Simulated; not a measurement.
The parent structure is a 16-atom supercell of GaP in the zinc blende structure (space group F-43m, No. 216; a = 5.506 Å) at its relaxed geometry.

Computed with PBE/PAW, no spin-orbit coupling.

Base values:

| Item | Result |
|---|---|
| Pressure | 0.0 GPa |

Modification: one P atom is added in an open site, starting 2.25 Å from the nearest host atom, atoms relaxed at fixed cell, starting from a slightly rattled geometry.

Task: Estimate the effect on the largest displacement of a host atom from its site in the perfect cell, final site of the added atom and pressure.

Result: The largest displacement of a host atom from its site in the perfect cell is 0.99 Å; the final site of the added atom amounts to 3 P at 2.30 Å and 4 Ga at 2.58–2.62 Å; the pressure goes from zero to 3.8 GPa.

Other magnetic orders, which the real material may have, were not ruled out. In so small a cell the defect repeats every few ångströms: this is an ordered compound, not a dilute defect. The mesh was chosen for an insulator and is coarse for the gapless case. Starting moments died away, wholly or in part, for P interstitial (started 2.25 Å from the nearest host atom); another magnetic solution may exist. The defect cell is spin-polarised and ends with 0.0 μB.
